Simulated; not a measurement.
MgSe/HgS zinc blende (001) superlattice Hg5Mg7S6Se6 on Ge, with like interfaces (MgSe and HgS held in this type, which need not be the stable form)

A (001) superlattice of 6 double layers of MgSe and 6 of HgS (both in the zinc blende type), in-plane lattice that of Ge; the first cation plane of HgS is replaced by that of MgSe, so both interfaces are alike; the cell holds Mg7Se6S6Hg5 (MgSe and HgS held in this type, which need not be the stable form).

Calculation: PBE (plane waves to 420 eV, PAW). Scalar-relativistic, without spin–orbit coupling; with elements this heavy it can move edges by tenths of an eV. Its k-point mesh 8×8×1, Fermi–Dirac width 0.01 eV.

* **period**: 37.39 Å
* **in-plane lattice vector**: 4.078 Å
* **strain of bulk MgSe held on this lattice, in plane and along the normal**: -3.81 %, then +4.82 %
* **strain of bulk HgS held on this lattice, in plane and along the normal**: -3.76 %, then +5.35 %
* **PBE gap of the superlattice over the mesh and listed points off it**: 0.23 eV

```
CELL_PARAMETERS angstrom
      4.07765     0.00000     0.00000
      0.00000     4.07765     0.00000
      0.00000     0.00000    37.39464
ATOMIC_POSITIONS crystal
  Mg 0.00000 0.00000 0.99778
  Se 0.50000 0.00000 0.03968
  Mg 0.50000 0.50000 0.08163
  Se 0.00000 0.50000 0.12364
  Mg 0.00000 0.00000 0.16565
  Se 0.50000 0.00000 0.20767
  Mg 0.50000 0.50000 0.24968
  Se 0.00000 0.50000 0.29170
  Mg 0.00000 0.00000 0.33372
  Se 0.50000 0.00000 0.37573
  Mg 0.50000 0.50000 0.41774
  Se 0.00000 0.50000 0.45969
  Mg 0.00000 0.00000 0.50159
  S  0.50000 0.00000 0.53866
  Hg 0.50000 0.50000 0.58098
  S  0.00000 0.50000 0.62315
  Hg 0.00000 0.00000 0.66531
  S  0.50000 0.00000 0.70749
  Hg 0.50000 0.50000 0.74968
  S  0.00000 0.50000 0.79188
  Hg 0.00000 0.00000 0.83406
  S  0.50000 0.00000 0.87622
  Hg 0.50000 0.50000 0.91839
  S  0.00000 0.50000 0.96071
```
